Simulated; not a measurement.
Base system: MgF₂ in the rutile structure (space group P4_2/mnm, No. 136; a = 4.6994 Å, c = 3.0938 Å).

Method: PBE, no SOC, earlier PAW set.

For the base:

* **Volume per atom**: 11.39 Å³
* **Band gap**: 6.83 eV
* **c/a ratio**: 0.658

One thing is altered: cell and atoms relaxed at a pressure of 15 GPa, with the rutile symmetry kept.

Question: What happens to the volume per atom, band gap, c/a ratio and hole mass?

Answer: The volume per atom drops by 1.34 Å³ to 10.05 Å³; the band gap increases by 0.86 eV (6.83 eV → 7.69 eV); the c/a ratio rises by 0.007, from 0.658 to 0.665; the hole mass comes out as 3.0 mₑ along c, 2.7 mₑ across (at Γ).

Load acts through the strain it causes; cell and atoms are relaxed under it. Effective masses come from finite differences of ±0.01 Å⁻¹. Whether these cells are dynamically stable was not tested. Competing high-pressure phases were not computed; real MgF₂ leaves the rutile structure for a CaCl₂-type distortion below this pressure, so the compressed cell is a hypothetical one.
